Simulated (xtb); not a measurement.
xtb 6.7.1, GFN2-xTB: Fe(OH)(hfac)(tmeda), charge 0, multiplicity 5, 41 atoms. The geometry is a generated start, not checked to be a minimum at this level.

```json
{
 "method": "GFN2-xTB",
 "--acc": "1 (default)",
 "--etemp (K)": "300 (default)",
 "detailed input (--input)": "none: ANC optimiser, Lindh (1995) Hessian, microcycle=20, maxdispl=1.0, hlow=0.01 (default)",
 "basis_functions": "116",
 "valence_electrons": "140"
}
```

Charge 0 and multiplicity 5 are set for this test and not shown to be the ground state. GFN-xTB has no spin term: --uhf 4 sets the occupations alone.

The structure is relaxed from this start with --opt LEVEL for the levels crude, sloppy, loose, lax, normal, tight, vtight, extreme, once each. Up to the end of the extreme run atoms move by at most 0.40 Å along an axis.

### Question
Choose the cheapest level whose final energy lies within 1 meV of that of extreme.

### Answer
tight: 24 cycles against 42, ending 0.24 meV above.

| level | cycles | energy above the extreme run (meV) | gradient norm (eV/Å) |
|---|---|---|---|
| crude | 1 | 8.8 | 0.14 |
| sloppy | 1 | 8.8 | 0.14 |
| loose | 1 | 8.8 | 0.14 |
| lax | 11 | 1.9 | 0.043 |
| normal | 15 | 1.3 | 0.032 |
| tight | 24 | 0.24 | 0.022 |
| vtight | 40 | under 0.01 | 0.0031 |
| extreme | 42 | — | 0.0021 |
